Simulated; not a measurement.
Take Sn in the diamond structure (space group Fd-3m, No. 227) as the base.

```xyz
2
Lattice="0.0000 3.3279 3.3279 3.3279 0.0000 3.3279 3.3279 3.3279 0.0000" Properties=species:S:1:pos:R:3 pbc="T T T"
Sn     3.3279     3.3279     3.3279
Sn     4.9918     4.9918     4.9918
```

The other end (x = 1) is Si in the diamond structure (space group Fd-3m, No. 227): 20.46 Å³/atom, gap 0.61 eV.

Computed with Kohn–Sham DFT with the PBE functional, run with PAW and 420 eV plane waves, without spin-orbit coupling, earlier PAW set.

Before the change:

The volume per atom comes out as 36.86 Å³.

It is then changed as follows: a fraction x = 0.5 of the Sn sites is given to Si, ordered in a cell of 6 atoms (starting symmetry Imm2) and fully relaxed.

Tabulated Pauling electronegativity and covalent radius: Sn 1.96, 1.39 Å; Si 1.90, 1.11 Å.

Starting cell:

```xyz
6
Lattice="0.0000 -3.0602 -3.0602 0.0000 -3.0602 3.0602 -9.1805 3.0602 0.0000" Properties=species:S:1:pos:R:3 pbc="T T T"
Sn    -6.1203    -3.0602     0.0000
Sn    -3.0602     0.0000     0.0000
Si     0.0000    -3.0602     0.0000
Si    -4.5902    -1.5301     1.5301
Si    -1.5301    -1.5301    -1.5301
Sn    -7.6504    -1.5301    -1.5301
```

How does this affect the mixing energy and volume per atom?

The mixing energy comes out as +0.16 eV/atom (to 0.01 eV only: unlike meshes or grids); the volume per atom shrinks by 9.04 Å³ to 27.82 Å³.

Each cell is one ordered arrangement of few atoms, which overstates ordering effects compared with a random alloy. Whether these cells are dynamically stable was not tested. All final runs are without spin polarisation. The zero or small gap of SnSi can change with the level of theory.
